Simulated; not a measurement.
**Rh: thickness series**

Start from Rh in the fcc (Cu type) structure (space group Fm-3m, No. 225; a = 3.8301 Å). Axes: x, y, z lie along the cube axes.

Free-standing slabs (1 atom(s) a layer) normal to [111] with 15 Å of vacuum; in-plane cell held at bulk.

All numbers come from PBE, PAW, 420 eV (spin-orbit coupling left out).

Notes on the quantities. excess energy per area of both faces: slab less bulk energy over the cell's area: twice a surface energy; uncertain by up to 0.2 J/m²; layer's space group: with vacuum.

| variant | excess energy per area of both faces | thickness between the outermost nuclei | shortest interatomic distance | layer's space group |
|---|---|---|---|---|
| base | – | – | 2.708 Å | – |
| 1 layer | – | – | 2.708 Å | P6/mmm (No. 191) |
| 2 layers | 4.07 J/m² | 2.13 Å | 2.646 Å | P-3m1 (No. 164) |
| 3 layers | 4.1 J/m² | 4.30 Å | 2.660 Å | P-3m1 (No. 164) |
| 4 layers | 4.1 J/m² | 6.53 Å | 2.678 Å | P-3m1 (No. 164) |
| 5 layers | 4.1 J/m² | 8.75 Å | 2.675 Å | P-3m1 (No. 164) |
| 6 layers | 4.1 J/m² | 10.96 Å | 2.675 Å | P-3m1 (No. 164) |
| 7 layers | 4.1 J/m² | 13.16 Å | 2.673 Å | P-3m1 (No. 164) |

The excess energy carries the mismatch between the slab's and the bulk's meshes. No phonon test of stability was made. The final runs are not spin-polarised.
